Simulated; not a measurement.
The reference is BN in the rock salt structure (space group Fm-3m, No. 225; a = 3.503 Å; a hypothetical phase, not in the database extracts checked). Axes: x, y, z lie along the cube axes.

(Cell as relaxed with PBE.)

Levels (PAW): PBE (420 eV, spin-orbit coupling left out); PBEsol (420 eV, spin-orbit coupling left out).

Each level relaxes its own structure.

| base | PBE | PBEsol |
|---|---|---|
| volume per atom | 5.38 Å³ | 5.28 Å³ |
| lattice parameter a | 3.503 Å | 3.483 Å |

Perturbation: a free-standing slab of 5 layers (10 atoms, 2 a layer) is cut normal to the z axis, with 15 Å of vacuum and the in-plane cell held at bulk.

```tsv
quantity	PBE	PBEsol
excess energy per area of both faces (slab less bulk energy over the cell's area: twice a surface energy) (uncertain by up to 0.3 J/m²)	0.4 J/m²	1.2 J/m²
shortest interatomic distance	1.591 Å	1.593 Å
```

PBE's excess energy per area of both faces lies 0.8 J/m² below PBEsol's. Neither level is exact; PBEsol is the comparison here, not a measurement.

Slab and bulk use different k-meshes, which limits the precision of the excess energy. Stability against distortions was not tested.
